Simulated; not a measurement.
Starting structure for F on the 1x1 (10-10) surface of wurtzite ZnO (cut with top plane O + Zn), one in a 2x1 cell, started at the site 'bridge Zn-Zn (span 3.3 Å)'.

```
CELL_PARAMETERS angstrom
      6.55898     0.00000     0.00000
      0.00000     5.29379     0.00000
      0.00000     0.00000    28.50000
ATOMIC_POSITIONS crystal
  O  0.25000 0.37743 0.33452
  O  0.75000 0.37743 0.33452
  Zn 0.25000 0.03125 0.34633
  Zn 0.75000 0.03125 0.34633
  O  0.00000 0.87215 0.36753
  O  0.50000 0.87215 0.36753
  Zn 0.00000 0.49479 0.36289
  Zn 0.50000 0.49479 0.36289
  O  0.00000 0.37176 0.43285
  O  0.50000 0.37176 0.43285
  Zn 0.00000 0.99599 0.43628
  Zn 0.50000 0.99599 0.43628
  O  0.25000 0.87015 0.46746
  O  0.75000 0.87015 0.46746
  Zn 0.25000 0.49048 0.46515
  Zn 0.75000 0.49048 0.46515
  O  0.25000 0.37015 0.53254
  O  0.75000 0.37015 0.53254
  Zn 0.25000 0.99048 0.53485
  Zn 0.75000 0.99048 0.53485
  O  0.00000 0.87176 0.56715
  O  0.50000 0.87176 0.56715
  Zn 0.00000 0.49599 0.56372
  Zn 0.50000 0.49599 0.56372
  O  0.00000 0.37215 0.63247
  O  0.50000 0.37215 0.63247
  Zn 0.00000 0.99479 0.63711
  Zn 0.50000 0.99479 0.63711
  O  0.25000 0.87743 0.66548
  O  0.75000 0.87743 0.66548
  Zn 0.25000 0.53125 0.65367
  Zn 0.75000 0.53125 0.65367
  F  0.00000 0.53125 0.68303
```

All values below come from PBE (plane waves to 420 eV, PAW).

Slab: 33 atoms, 9.4 Å thick at the start under the adsorbate (thin: gaps and levels are the slab's own); k 3x4x1, smearing 0.01 eV, dipole-corrected; 16 atoms held, the rest relaxed; start symmetry kept, larger cells not searched; spin-polarised, no spin-orbit, no U, no dispersion correction. Held atoms (counted from 1): 1, 2, 3, 4, 5, 6, 7, 8, 9, 10, 11, 12, 13, 14, 15, 16.

Problem. Which atoms move most when this structure relaxes, how far, and what energy is gained?

Solution. the energy falls by 3.52 eV. At the end it is bonded to 2 Zn. In PBE it is, or lies within 0.03 eV of, the lowest of the starts that converged. Moves over a fifth of the largest (Å, atoms counted from 1):

```csv
atom,Δx,Δy,Δz
F33,0.00,-0.45,0.84
Zn31,-0.16,-0.20,0.33
Zn32,0.16,-0.20,0.33
O25,0.00,-0.11,-0.23
O29,-0.01,-0.13,-0.19
O30,0.01,-0.13,-0.19
Zn24,0.00,-0.02,0.20
O26,0.00,-0.02,0.20
```

Path of the relaxation:

```json
[
 {"step": "1", "E − E_final (eV)": "3.515"},
 {"step": "2", "E − E_final (eV)": "1.880"},
 {"step": "3", "E − E_final (eV)": "0.917"},
 {"step": "4", "E − E_final (eV)": "0.351"},
 {"step": "5", "E − E_final (eV)": "0.069"},
 {"step": "6", "E − E_final (eV)": "0.005"},
 {"step": "8", "E − E_final (eV)": "0.000"}
]
```
